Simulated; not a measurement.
Consider this model of liquid or glassy (it is in mid-quench) titania (Ti$_{24}$O$_{48}$). The frame is taken from the quench, at a set temperature of 1885 K (mean kinetic temperature of the ramp that ends there 2058 K), run with the CHGNet potential and a short-range wall. O atoms were pushed apart under 1.9 Å during the dynamics, to hinder bonds among them. The volume is set by the preparation, not predicted. It is a model cell: composition and starting density were chosen by hand, and all elements were melted together. The stretch lasted under a few ps.

```xyz
72
Lattice="9.8328 0.0000 0.0000 0.0000 9.8328 0.0000 0.0000 0.0000 9.8328" Properties=species:S:1:pos:R:3 pbc="T T T"
Ti     6.1018     2.6512     3.9577
Ti     3.4045     2.2695     1.7624
Ti     1.7149     6.3659     3.7262
Ti     8.5102     2.9450     7.0506
Ti     7.5965     0.1241     1.5883
Ti     1.0285     9.4439     2.2461
Ti     9.2540     9.5994     8.4541
Ti     2.9833     0.3989     7.6031
Ti     6.5481     7.7270     4.3944
Ti     1.9211     7.5179     9.2905
Ti     3.0775     9.4710     4.3065
Ti     6.8862     3.9564     1.3362
Ti     1.1040     1.8308     9.7532
Ti     9.4463     6.2536     6.9181
Ti     8.2786     0.6369     5.0045
Ti     5.5437     1.3624     6.9680
Ti     8.6095     4.5807     4.4716
Ti     6.0011     5.1938     7.5302
Ti     5.9294     8.4208     9.1059
Ti     4.1850     9.0142     1.5510
Ti     8.8241     6.6935     0.8025
Ti     4.4752     5.4557     4.7013
Ti     3.6104     4.2943     8.6366
Ti     4.0590     5.8869     1.3855
O      1.0870     0.3365     8.4301
O      7.2685     9.1270     5.3541
O      2.6390     5.2667     4.7686
O      7.6883     5.3335     7.1082
O      8.1898     2.6568     5.0550
O      2.5258     0.2542     6.0198
O      2.4741     0.5575     3.0406
O      7.6228     6.2418     4.6654
O      9.7099     5.0757     3.1593
O      4.8567     5.0738     2.9579
O      4.7583     7.3032     0.8222
O      0.0165     7.8798     2.6581
O      4.1856     4.8338     7.2029
O      5.6496     0.0176     0.5747
O      2.8568     6.1857     9.5708
O      9.4075     2.2811     8.8286
O      4.9563     7.0743     5.2220
O      0.4565     6.1867     5.3096
O      5.3084     0.9460     5.2104
O      9.5942     0.2629     3.8335
O      2.3743     2.8548     9.0709
O      6.8266     2.8595     7.5225
O      4.7583     9.0778     3.1608
O      7.3220     7.3430     9.7507
O      5.4943     7.1548     7.9638
O      2.3354     8.6281     0.7927
O      3.3441     0.8234     0.6708
O      9.7148     4.1951     6.2797
O      7.4351     2.3489     0.9995
O      1.6442     2.6210     1.6337
O      8.9511     0.8497     6.7492
O      7.1028     1.1262     3.2385
O      2.3666     5.6179     2.0584
O      0.0799     6.7855     9.0142
O      4.3589     3.9304     0.6508
O      4.2786     2.4850     3.3547
O      5.1893     9.7909     7.7808
O      8.7625     8.0692     7.2717
O      3.1924     8.4190     8.1816
O      0.1406     0.3848     0.9861
O      6.4054     4.6331     9.2453
O      3.8243     2.1734     7.4174
O      8.3227     5.0145     1.0235
O      5.5218     4.2617     5.4785
O      7.1874     3.9002     3.1635
O      7.4844     8.3548     2.6327
O      7.8566     0.3552     9.4974
O      2.3231     8.0277     3.5173
```

All values below come from PBE, scalar-relativistic without spin-orbit coupling (plane waves to 420 eV, PAW). Sampling: the zone centre alone; Fermi-Dirac width 0.1 eV; no spin polarisation.

### Question
What static pressure (without the ions' kinetic part) does the frame have on this sampling and cutoff?

### Answer
0.32 GPa

### Question
Give the DFT forces beside those of the CHGNet potential, and the mean absolute difference of the components.

### Answer

| atom | Fx | Fy | Fz | Fx CHGNet | Fy CHGNet | Fz CHGNet |
|---|---|---|---|---|---|---|
| Ti1 | -1.53 | -2.11 | 1.22 | -1.54 | -1.80 | 1.13 |
| Ti2 | -1.87 | 1.72 | -1.32 | -1.24 | 1.54 | -1.30 |
| Ti3 | -4.42 | -4.05 | -0.93 | -4.25 | -3.99 | -1.04 |
| Ti4 | 2.74 | -1.79 | 0.67 | 2.64 | -1.88 | 0.93 |
| Ti5 | -1.23 | 1.14 | 1.44 | -1.14 | 1.19 | 0.91 |
| Ti6 | -2.94 | -3.47 | 2.58 | -2.40 | -2.99 | 2.41 |
| Ti7 | -3.91 | 0.24 | -3.36 | -3.87 | 0.03 | -3.10 |
| Ti8 | 0.68 | 0.15 | 4.08 | 0.75 | -0.04 | 4.75 |
| Ti9 | 2.55 | 0.23 | -0.44 | 2.12 | 0.06 | -0.33 |
| Ti10 | -0.07 | 3.60 | -1.95 | -0.41 | 3.44 | -2.28 |
| Ti11 | 3.23 | -0.43 | 1.83 | 3.56 | -1.01 | 2.03 |
| Ti12 | -0.33 | -1.82 | -3.50 | -1.05 | -1.92 | -3.68 |
| Ti13 | -1.77 | 1.86 | 0.19 | -1.47 | 1.35 | 0.11 |
| Ti14 | -2.08 | 0.81 | -1.25 | -1.56 | 0.71 | -0.57 |
| Ti15 | 3.38 | 1.98 | -2.83 | 2.88 | 1.88 | -2.60 |
| Ti16 | 0.03 | 5.22 | -2.03 | -0.20 | 4.88 | -2.75 |
| Ti17 | 2.28 | 1.80 | -1.16 | 1.95 | 1.73 | -1.10 |
| Ti18 | 2.40 | 0.70 | 2.47 | 1.93 | 0.98 | 2.49 |
| Ti19 | 0.71 | -1.63 | -1.32 | 0.23 | -1.57 | -1.25 |
| Ti20 | 0.00 | 2.08 | -3.23 | -0.55 | 1.83 | -3.55 |
| Ti21 | -1.17 | 0.30 | 0.46 | -0.92 | 0.61 | 0.43 |
| Ti22 | -0.64 | -2.11 | -0.05 | -0.98 | -1.81 | -0.35 |
| Ti23 | -2.88 | -3.85 | 5.44 | -3.31 | -3.90 | 6.35 |
| Ti24 | -2.95 | -7.48 | 2.46 | -3.18 | -7.86 | 2.96 |
| O25 | 3.58 | -0.67 | -0.17 | 3.93 | -0.36 | -0.24 |
| O26 | -2.19 | -3.70 | 0.07 | -2.42 | -3.60 | -0.27 |
| O27 | 0.91 | 0.35 | -0.17 | 1.20 | -0.05 | 0.13 |
| O28 | 3.04 | 1.06 | -0.75 | 3.40 | 1.14 | -1.03 |
| O29 | -1.22 | 0.01 | 0.78 | -1.06 | 0.05 | 0.73 |
| O30 | -0.79 | -1.03 | -3.78 | -1.11 | -0.83 | -4.36 |
| O31 | 0.00 | 2.26 | -0.59 | -0.32 | 3.03 | -1.03 |
| O32 | -1.17 | 1.22 | -0.58 | -1.24 | 1.22 | -0.45 |
| O33 | -0.35 | -0.70 | 1.70 | -0.21 | -0.59 | 1.52 |
| O34 | 0.33 | 2.11 | -1.38 | 0.63 | 1.73 | -1.29 |
| O35 | 2.27 | 4.82 | -0.73 | 2.80 | 5.53 | -1.30 |
| O36 | 1.31 | -0.62 | -3.10 | 1.03 | -1.17 | -2.87 |
| O37 | -1.18 | 1.45 | -1.92 | -0.99 | 1.88 | -3.02 |
| O38 | -0.13 | -1.51 | 2.43 | 0.46 | -1.40 | 2.41 |
| O39 | 2.27 | -5.24 | -1.23 | 2.30 | -5.49 | -1.04 |
| O40 | 0.94 | 1.12 | -0.29 | 0.71 | 1.47 | -0.54 |
| O41 | 0.87 | 1.88 | -0.61 | 1.14 | 2.36 | -0.52 |
| O42 | -0.55 | 2.60 | 1.69 | -0.95 | 2.73 | 1.50 |
| O43 | 0.36 | 1.59 | 1.10 | 0.24 | 1.50 | 1.24 |
| O44 | 0.49 | 0.19 | 0.10 | 0.67 | 0.27 | 0.02 |
| O45 | 0.16 | 1.96 | -1.18 | 0.29 | 2.20 | -1.57 |
| O46 | -1.86 | -1.18 | -0.60 | -1.78 | -1.12 | -0.51 |
| O47 | -0.13 | -0.47 | 2.26 | 0.15 | -0.41 | 2.83 |
| O48 | 1.85 | 0.47 | 1.26 | 2.09 | 0.67 | 1.70 |
| O49 | 0.58 | -1.35 | -0.03 | 0.44 | -1.64 | -0.23 |
| O50 | -0.98 | -1.02 | 2.19 | -1.23 | -0.98 | 2.69 |
| O51 | 0.86 | 0.68 | 0.12 | 0.81 | 0.50 | 0.24 |
| O52 | -1.14 | -0.33 | 0.90 | -0.92 | -0.21 | 0.79 |
| O53 | -1.10 | 1.11 | 0.86 | -0.86 | 0.93 | 1.04 |
| O54 | 0.47 | -0.12 | 0.27 | -0.02 | -0.13 | 0.38 |
| O55 | -0.56 | 0.79 | 0.99 | -0.32 | 0.80 | 1.15 |
| O56 | -0.71 | 0.51 | -0.48 | -0.49 | 0.70 | -0.65 |
| O57 | 0.48 | 1.69 | 1.21 | 0.37 | 1.69 | 0.90 |
| O58 | 1.21 | -0.07 | 1.09 | 0.85 | -0.74 | 1.04 |
| O59 | -0.47 | 0.49 | 0.33 | -0.37 | 0.56 | -0.20 |
| O60 | 2.34 | 0.24 | -0.15 | 1.91 | 0.07 | 0.00 |
| O61 | -0.34 | -2.77 | 1.64 | -0.09 | -2.68 | 2.01 |
| O62 | 1.63 | -0.18 | 0.66 | 1.49 | -0.40 | 0.34 |
| O63 | -1.97 | 0.00 | 0.09 | -1.94 | 0.32 | -0.27 |
| O64 | -1.58 | -0.01 | -0.88 | -1.77 | 0.38 | -0.78 |
| O65 | -2.20 | 1.01 | -1.30 | -2.11 | 0.58 | -0.35 |
| O66 | 1.87 | -1.59 | -0.37 | 1.63 | -1.42 | -0.15 |
| O67 | 1.18 | 1.56 | -0.35 | 1.72 | 1.81 | -0.27 |
| O68 | 1.78 | -1.73 | -0.70 | 1.90 | -2.10 | -0.64 |
| O69 | -0.14 | 0.32 | 0.77 | 0.03 | 0.51 | 1.17 |
| O70 | -1.44 | 0.96 | -1.21 | -1.37 | 0.71 | -1.23 |
| O71 | -0.01 | -2.59 | -0.53 | 0.11 | -2.84 | -0.65 |
| O72 | 1.24 | 1.35 | 1.12 | 1.25 | 1.36 | 1.08 |
(forces in eV/Å)
Mean absolute difference 0.253 eV/Å against an r.m.s. DFT component of 1.85 eV/Å.
